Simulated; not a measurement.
**SnSe, response to strain**

The reference is SnSe in the GeS type structure (space group Pnma, No. 62; layered, stacked along the Cartesian x axis).

```
CELL_PARAMETERS angstrom
     11.53436     0.00000     0.00000
      0.00000     4.12083     0.00000
      0.00000     0.00000     4.57837
ATOMIC_POSITIONS crystal
  Sn 0.11797 0.25000 0.11652
  Sn 0.38203 0.75000 0.61652
  Sn 0.88203 0.75000 0.88348
  Sn 0.61797 0.25000 0.38348
  Se 0.85352 0.25000 0.48537
  Se 0.64648 0.75000 0.98537
  Se 0.14648 0.75000 0.51463
  Se 0.35352 0.25000 0.01463
```

Cartesian axes are those of the cell as printed.

Strains are applied to the cell and any free atomic positions relax; under biaxial strain the out-of-plane vector relaxes too.

Calculations: r2SCAN+rVV10, without spin-orbit coupling, earlier PAW set.

```tsv
change	band gap	shortest interatomic distance	gap character
base	0.89 eV	2.757 Å	indirect, k = (0, 0, 0.429) in the run's primitive reciprocal basis → Y–Γ (33 % along)
biaxial strain −0.25 %, plane normal [001], relaxed out of plane	0.87 eV	2.758 Å	indirect, Γ–Z (60 % along) → Y–Γ (33 % along)
biaxial strain +1.05 %, plane normal [001], relaxed out of plane	0.94 eV	2.752 Å	indirect, k = (0, 0, 0.429) in the run's primitive reciprocal basis → Y–Γ (33 % along)
biaxial strain +4.24 %, plane normal [001], relaxed out of plane	0.88 eV	2.737 Å	indirect, Y–Γ (33 % along) → Γ
isotropic strain −5.52 %	zero	2.691 Å	–
isotropic strain −0.92 %	0.74 eV	2.754 Å	indirect, k = (0, 0, 0.429) in the run's primitive reciprocal basis → Y–Γ (33 % along)
uniaxial strain ε_zz = −5.07 %	[?]	[?]	[?]
```

Q: Complete the table.

A: 
- uniaxial strain ε_zz = −5.07 %, band gap: 0.48 eV
- uniaxial strain ε_zz = −5.07 %, shortest interatomic distance: 2.740 Å
- uniaxial strain ε_zz = −5.07 %, gap character: indirect, k = (0, 0, 0.429) in the run's primitive reciprocal basis → Γ

A case with no gap was solved on a k-mesh chosen for an insulator, which is coarse for it. No phonon test of stability was made. All final runs are without spin polarisation. A zero or small gap of SnSe under isotropic strain −5.52 % can be the functional's error rather than a property of the material.
